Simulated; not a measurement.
Start of a relaxation of fluorite-type CoSi2 (0 0 1) on silicon (0 0 1), half a monolayer of S at both interfaces (film strained to the substrate, faces as cut), prepared with a machine-learned potential:

```yaml
crystal:
  lattice:
    - [7.73575, 0.00000, 0.08734]
    - [0.00000, 3.86787, 0.00846]
    - [-2.54852, 0.04679, 29.61881]
  atoms:
    - { symbol: Si, position: [0.56311, 0.90809, 0.04832] }
    - { symbol: Si, position: [0.04535, 0.94431, 0.04645] }
    - { symbol: Si, position: [0.29153, 0.91055, 0.00513] }
    - { symbol: Si, position: [0.79049, 0.86781, 0.99810] }
    - { symbol: Si, position: [0.82894, 0.43218, 0.13943] }
    - { symbol: Si, position: [0.32782, 0.43132, 0.13862] }
    - { symbol: Si, position: [0.56744, 0.41252, 0.09359] }
    - { symbol: Si, position: [0.06338, 0.44023, 0.09245] }
    - { symbol: Si, position: [0.60483, 0.93367, 0.23080] }
    - { symbol: Si, position: [0.10536, 0.93402, 0.23080] }
    - { symbol: Si, position: [0.34134, 0.93146, 0.18450] }
    - { symbol: Si, position: [0.84227, 0.93163, 0.18510] }
    - { symbol: Si, position: [0.88162, 0.43210, 0.32265] }
    - { symbol: Si, position: [0.38098, 0.43218, 0.32276] }
    - { symbol: Si, position: [0.61804, 0.43311, 0.27680] }
    - { symbol: Si, position: [0.11855, 0.43305, 0.27672] }
    - { symbol: Si, position: [0.65810, 0.92899, 0.41425] }
    - { symbol: Si, position: [0.15834, 0.92432, 0.41525] }
    - { symbol: Si, position: [0.39433, 0.93067, 0.36860] }
    - { symbol: Si, position: [0.89534, 0.93057, 0.36849] }
    - { symbol: Si, position: [0.93161, 0.40024, 0.50579] }
    - { symbol: Si, position: [0.43848, 0.39536, 0.50483] }
    - { symbol: Si, position: [0.67274, 0.42694, 0.45946] }
    - { symbol: Si, position: [0.17147, 0.42029, 0.46102] }
    - { symbol: Co, position: [0.73342, 0.81735, 0.75549] }
    - { symbol: Co, position: [0.22457, 0.81417, 0.75425] }
    - { symbol: Co, position: [0.94971, 0.32020, 0.66205] }
    - { symbol: Co, position: [0.45308, 0.32165, 0.66814] }
    - { symbol: Co, position: [0.78556, 0.82827, 0.92770] }
    - { symbol: Co, position: [0.28793, 0.82576, 0.93145] }
    - { symbol: Co, position: [0.00844, 0.31410, 0.84404] }
    - { symbol: Co, position: [0.50052, 0.32203, 0.84084] }
    - { symbol: Si, position: [0.46978, 0.81700, 0.71200] }
    - { symbol: Si, position: [0.96672, 0.81510, 0.71207] }
    - { symbol: Si, position: [0.72075, 0.31694, 0.71309] }
    - { symbol: Si, position: [0.21332, 0.31528, 0.71201] }
    - { symbol: Si, position: [0.68597, 0.32242, 0.62187] }
    - { symbol: Si, position: [0.19908, 0.32423, 0.62737] }
    - { symbol: Si, position: [0.49050, 0.82341, 0.62713] }
    - { symbol: Si, position: [0.92401, 0.82178, 0.62607] }
    - { symbol: Si, position: [0.53128, 0.82616, 0.88725] }
    - { symbol: Si, position: [0.02501, 0.81600, 0.89192] }
    - { symbol: Si, position: [0.76768, 0.32674, 0.89050] }
    - { symbol: Si, position: [0.26728, 0.32227, 0.88681] }
    - { symbol: Si, position: [0.74563, 0.31800, 0.80131] }
    - { symbol: Si, position: [0.23918, 0.31432, 0.79842] }
    - { symbol: Si, position: [0.49243, 0.81993, 0.79952] }
    - { symbol: Si, position: [0.99299, 0.81515, 0.80235] }
    - { symbol: S, position: [0.21067, 0.83020, 0.57647] }
    - { symbol: S, position: [0.38580, 0.32587, 0.96286] }
```

Calculation: PBE (plane waves to 420 eV, PAW). Scalar-relativistic, without spin–orbit coupling; the runs are not spin-polarised. Its k-point mesh 4×7×1, Fermi–Dirac width 0.05 eV.

Held fixed: cell quantities a, b, gamma; free forces relaxed under 0.04 eV/Å.

What does it relax into, and how much energy is released?

The energy falls by 3.064 eV, and the end has space group P1.

```yaml
crystal:
  lattice:
    - [7.73526, 0.00091, -0.12336]
    - [0.00004, 3.86780, 0.02479]
    - [-3.34694, 0.17338, 28.89597]
  atoms:
    - { symbol: Si, position: [0.53161, 0.89929, 0.05091] }
    - { symbol: Si, position: [0.01093, 0.92674, 0.04905] }
    - { symbol: Si, position: [0.25160, 0.92531, 0.00669] }
    - { symbol: Si, position: [0.74375, 0.90947, 0.99881] }
    - { symbol: Si, position: [0.83069, 0.40422, 0.14561] }
    - { symbol: Si, position: [0.32711, 0.40635, 0.14470] }
    - { symbol: Si, position: [0.55763, 0.39671, 0.09853] }
    - { symbol: Si, position: [0.05361, 0.42005, 0.09713] }
    - { symbol: Si, position: [0.62320, 0.89801, 0.23897] }
    - { symbol: Si, position: [0.12579, 0.89440, 0.24087] }
    - { symbol: Si, position: [0.34887, 0.90184, 0.19217] }
    - { symbol: Si, position: [0.85350, 0.90015, 0.19292] }
    - { symbol: Si, position: [0.91663, 0.38748, 0.33425] }
    - { symbol: Si, position: [0.42616, 0.38688, 0.33507] }
    - { symbol: Si, position: [0.64651, 0.39331, 0.28608] }
    - { symbol: Si, position: [0.14952, 0.39033, 0.28852] }
    - { symbol: Si, position: [0.72178, 0.87774, 0.43244] }
    - { symbol: Si, position: [0.21388, 0.87855, 0.42615] }
    - { symbol: Si, position: [0.44987, 0.88249, 0.38252] }
    - { symbol: Si, position: [0.93883, 0.88309, 0.38154] }
    - { symbol: Si, position: [0.03774, 0.37073, 0.52530] }
    - { symbol: Si, position: [0.52162, 0.36890, 0.52684] }
    - { symbol: Si, position: [0.75619, 0.37329, 0.48152] }
    - { symbol: Si, position: [0.24920, 0.37415, 0.47239] }
    - { symbol: Co, position: [0.70006, 0.84877, 0.74669] }
    - { symbol: Co, position: [0.20372, 0.84796, 0.74685] }
    - { symbol: Co, position: [0.90882, 0.35726, 0.65418] }
    - { symbol: Co, position: [0.40529, 0.35635, 0.65356] }
    - { symbol: Co, position: [0.78906, 0.82919, 0.92624] }
    - { symbol: Co, position: [0.27575, 0.84277, 0.92941] }
    - { symbol: Co, position: [0.99657, 0.33791, 0.83576] }
    - { symbol: Co, position: [0.49646, 0.34239, 0.84030] }
    - { symbol: Si, position: [0.43134, 0.85179, 0.70283] }
    - { symbol: Si, position: [0.93062, 0.85253, 0.70156] }
    - { symbol: Si, position: [0.67916, 0.35279, 0.70165] }
    - { symbol: Si, position: [0.17930, 0.35250, 0.70201] }
    - { symbol: Si, position: [0.63606, 0.35826, 0.60976] }
    - { symbol: Si, position: [0.12562, 0.35686, 0.60773] }
    - { symbol: Si, position: [0.35600, 0.85945, 0.61512] }
    - { symbol: Si, position: [0.86528, 0.86062, 0.61166] }
    - { symbol: Si, position: [0.51879, 0.83910, 0.88535] }
    - { symbol: Si, position: [0.01424, 0.83430, 0.88176] }
    - { symbol: Si, position: [0.77387, 0.33188, 0.88359] }
    - { symbol: Si, position: [0.26103, 0.34279, 0.88101] }
    - { symbol: Si, position: [0.71963, 0.34440, 0.79273] }
    - { symbol: Si, position: [0.22800, 0.34357, 0.79157] }
    - { symbol: Si, position: [0.47557, 0.84596, 0.79404] }
    - { symbol: Si, position: [0.97370, 0.84284, 0.79197] }
    - { symbol: S, position: [0.38369, 0.86720, 0.54076] }
    - { symbol: S, position: [0.34888, 0.35105, 0.96584] }
```
